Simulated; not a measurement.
Base system: MgSe in the rock salt structure (space group Fm-3m, No. 225; a = 5.4496 Å).

Structures relaxed with the program, PBEsol, PAW, cutoff 420 eV, scalar-relativistic without spin-orbit coupling.

Base:

Simulated powder pattern, Mo Kα, λ = 0.71073 Å (kinematic, ideal powder, no thermal factors, no anomalous dispersion; the 8 strongest lines at most, above 2 %, up to 2θ = 40°):

```
2θ (°)  I/Imax (%)    hkl
------  ----------  -----
12.97           50  (111)
14.99          100  (200)
21.26           77  (220)
24.98           26  (311)
26.11           28  (222)
30.24           13  (400)
33.91           37  (420)
37.26           27  (422)
```

Perturbation: the cell is scaled by 0.9800 in all directions; the atoms relax in the strained cell.

After the change:

Simulated powder pattern, Mo Kα, λ = 0.71073 Å (kinematic, ideal powder, no thermal factors, no anomalous dispersion; the 8 strongest lines at most, above 2 %, up to 2θ = 40°):

```json
[
 {"2θ (°)": "13.24", "I/Imax (%)": "50", "hkl": "(111)"},
 {"2θ (°)": "15.30", "I/Imax (%)": "100", "hkl": "(200)"},
 {"2θ (°)": "21.70", "I/Imax (%)": "77", "hkl": "(220)"},
 {"2θ (°)": "25.50", "I/Imax (%)": "26", "hkl": "(311)"},
 {"2θ (°)": "26.65", "I/Imax (%)": "28", "hkl": "(222)"},
 {"2θ (°)": "30.87", "I/Imax (%)": "13", "hkl": "(400)"},
 {"2θ (°)": "34.62", "I/Imax (%)": "36", "hkl": "(420)"},
 {"2θ (°)": "38.05", "I/Imax (%)": "26", "hkl": "(422)"}
]
```

The indices refer to the base's conventional cell; one index is shown for lines that coincide.

No phonon test of stability was made.
